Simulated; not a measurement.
Worked example: self-consistent single point of ScAl (P1, 2 atoms in the cell) in the unnamed code.

Method of the run: PBEsol, PAW files made with PBE (plane waves; the unnamed code).

```xyz
2
Lattice="3.3704 0.0000 0.0000 0.0000 3.3704 0.0000 0.0000 0.0000 3.3704" Properties=species:S:1:pos:R:3 pbc="T T T"
Sc     1.6969     1.6542     1.6992
Al    -0.0117     0.0310    -0.0140
```

Reference input (self-consistent single point, DFT, LDA (PW92), plane waves, PAW files made with PBE): kpoints.mp_grid.grid = 9 9 9; hamiltonian.xc = lda; hamiltonian.pseudopotentials = {kind: paw} (an earlier, softer set of the program's PAW files); scf.occupations.method = gaussian; scf.occupations.width = 0.0147 Ry. This run's input differs from it in these lines:

Unnamed-code input:
```diff
@@ -11,3 +11,3 @@
 hamiltonian:
-  xc: lda
+  xc: pbesol
   pseudopotentials: { paw: { folder: ./paw }, kind: paw }
```

Output (repeated stretches shortened):

```
SCF iter   1: F=—  HF=-2636.957096 eV  |F-HF|=—  |Δ(HF+E_count)|=         —  Δρ=2.36e-2  dr2=2.48e-1  ethr=3.10e-3  ⟨swp⟩=5.0  Hψ=21115  notcnv=0
all-band conjugate gradients solve this SCF's bands
preconditioner: auto → none
SCF iter   2: F=—  HF=-2636.886402 eV  |F-HF|=—  |Δ(HF+E_count)|=   7.07e-2  Δρ=1.34e-2  dr2=8.32e-2  ethr=1.77e-3  ⟨swp⟩=2.0  Hψ=8171  notcnv=0
SCF iter   3: F=—  HF=-2636.854420 eV  |F-HF|=—  |Δ(HF+E_count)|=   3.20e-2  Δρ=6.89e-3  dr2=3.25e-2  ethr=5.94e-4  ⟨swp⟩=2.0  Hψ=6282  notcnv=0
SCF iter   4: F=—  HF=-2636.845297 eV  |F-HF|=—  |Δ(HF+E_count)|=   9.12e-3  Δρ=1.30e-3  dr2=6.11e-4  ethr=2.32e-4  ⟨swp⟩=2.5  Hψ=7082  notcnv=0
SCF iter   5: F=—  HF=-2636.845247 eV  |F-HF|=—  |Δ(HF+E_count)|=   4.93e-5  Δρ=1.26e-4  dr2=5.97e-6  ethr=4.36e-6  ⟨swp⟩=2.7  Hψ=6594  notcnv=0
SCF iter   6: F=—  HF=-2636.845250 eV  |F-HF|=—  |Δ(HF+E_count)|=   2.46e-6  Δρ=3.13e-5  dr2=4.06e-7  ethr=4.26e-8  ⟨swp⟩=2.3  Hψ=6306  notcnv=0
SCF iter   7: F=-2636.845250 eV  HF=-2636.845250 eV  |F-HF|=1.71e-8  |Δ(HF+E_count)|=   6.46e-9  Δρ=6.89e-6  dr2=2.18e-8  ethr=7.14e-10  ⟨swp⟩=5.0  Hψ=17811  notcnv=0
SCF 1 converged in 7 iterations: F = -2636.845250 eV  dr2 = 2.18e-8
Free energy (F): -2636.845250 eV
Internal energy: -2636.829571 eV  (E = F + TS)
E sigma→0 (E₀):  -2636.837410 eV
Entropy (-TS):   -0.015679 eV (-7.839 meV/atom)
Fermi energy:    9.474435 eV
--- Forces (eV/Å), atoms counted from 1 ---
  atom   1  Sc    -0.11439030     0.30119156    -0.13657013
  atom   2  Al     0.11439026    -0.30119087     0.13656995
--- Stress (GPa, compression-positive) ---
       -1.601954      -0.081506       0.037007
       -0.081506      -1.652484      -0.097299
        0.037007      -0.097299      -1.605564
  P = ⅓ Tr σ = -1.6200 GPa (-16.200 kbar)
  The stress holds the Pulay correction. Without it, at fixed plane waves, as pw.x and ABINIT print it: P = -1.6348 GPa
```

The run converged in 7 iterations. Against the reference run the pressure goes from -4.18 to -1.62 GPa and the largest force goes from 0.325 to 0.350 eV/Å.

The starting cell comes from a database of computed structures (which also holds hypothetical and non-ambient phases and stackings), without a prior relaxation at this level. Its atoms were displaced at random from the sites of space group no. 221. The unnamed code's pressure includes its estimate of the finite-basis (Pulay) stress.
